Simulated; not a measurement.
A periodic cell of ZnS (zinc blende) whose third vector is tilted, so that it holds one planar fault; atoms relaxed along the normal.

```xyz
16
Lattice="5.4436 0.0000 0.0000 0.0000 3.8492 0.0000 0.0000 3.2077 15.3968" Properties=species:S:1:pos:R:3 pbc="T T T"
Zn     0.0000     0.0000    14.4493
S      1.3609     0.0000     0.9383
Zn     2.7218     1.9246     0.9475
S      4.0827     1.9246    14.4585
Zn     0.0000     0.0000     2.8704
S      1.3609     0.0000     4.8040
Zn     2.7218     1.9246     4.8057
S      4.0827     1.9246     2.8735
Zn     0.0000     0.0000     6.7339
S      1.3609     0.0000     8.6629
Zn     2.7218     1.9246     8.6629
S      4.0827     1.9246     6.7339
Zn     0.0000     0.0000    10.5911
S      1.3609     0.0000    12.5233
Zn     2.7218     1.9246    12.5264
S      4.0827     1.9246    10.5928
```

k-points: Γ-centred 5×7×2 mesh; occupations: Fermi-Dirac, 0.050 eV; spin polarisation not allowed. No spin-orbit coupling.

### Question
By how much is the crystal slipped, and what fault energy does PBE give against the unslipped cell?

### Answer
On the {110} plane the upper crystal moved by 10/12 of 1/2<110>, a shift of (0.00, 3.21) Å; the fault energy is 195 mJ/m² at the held height of the stack.
